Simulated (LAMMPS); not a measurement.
An MD run on Si (diamond structure), 1728 atoms, at 1010 K and 5 GPa, heated as the crystal.

Computed with classical MD, pair style tersoff, file Si.tersoff; code LAMMPS.

| angle (°) | probability per degree, Si-Si-Si |
|---|---|
| 73.50 | 0.0000 |
| 76.50 | 0.0001 |
| 79.50 | 0.0004 |
| 82.50 | 0.0015 |
| 85.50 | 0.0046 |
| 88.50 | 0.0080 |
| 91.50 | 0.0131 |
| 94.50 | 0.0180 |
| 97.50 | 0.0230 |
| 100.5 | 0.0290 |
| 103.5 | 0.0323 |
| 106.5 | 0.0333 |
| 109.5 | 0.0346 |
| 112.5 | 0.0320 |
| 115.5 | 0.0280 |
| 118.5 | 0.0233 |
| 121.5 | 0.0171 |
| 124.5 | 0.0127 |
| 127.5 | 0.0090 |
| 130.5 | 0.0059 |
| 133.5 | 0.0036 |
| 136.5 | 0.0020 |
| 139.5 | 0.0011 |
| 142.5 | 0.0005 |
| 145.5 | 0.0003 |
| 148.5 | 0.0001 |
| 151.5 | 0.0000 |

Main features:
- state found: crystal; no diffusion seen in 30 ps
- most common Si-Si-Si angle: at the 3° bin centred on 106.5°, after smoothing over three bins (mean of all 109°)

Caution: a run this short can hold a crystal over, or a liquid under, the potential's own melting point, which these runs don't give.
